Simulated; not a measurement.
## A computed series for Ba: response to strain

Consider Ba in the bcc (W type) structure (space group Im-3m, No. 229; a = 4.882 Å; relaxed with 0.1 eV smearing). Axes: x, y, z lie along the cube axes.

Strains are applied to the cell and any free atomic positions relax; under biaxial strain the out-of-plane vector relaxes too.

Level of theory: PBEsol (PAW, without spin-orbit coupling).

| biaxial strain, plane normal [001], relaxed out of plane (%) | out-of-plane strain (%) |
|---|---|
| -3 | 4.30 |
| -2.5 | 3.48 |
| -2 | ? |
| -1.5 | 1.94 |
| -1 | 1.29 |
| -0.5 | 0.66 |
| 0 | 0.00 |

### Question
Fit ε⊥ = −νε + γε² (strains in %) to the rows shown and predict the withheld row.

### Answer
Least squares on the printed values gives ν = 1.20 (the biaxial Poisson response) and γ = 0.077 (largest residual 0.04 %); this predicts 2.71 %, and the run gives 2.71 %, in agreement.

No phonon test of stability was made.
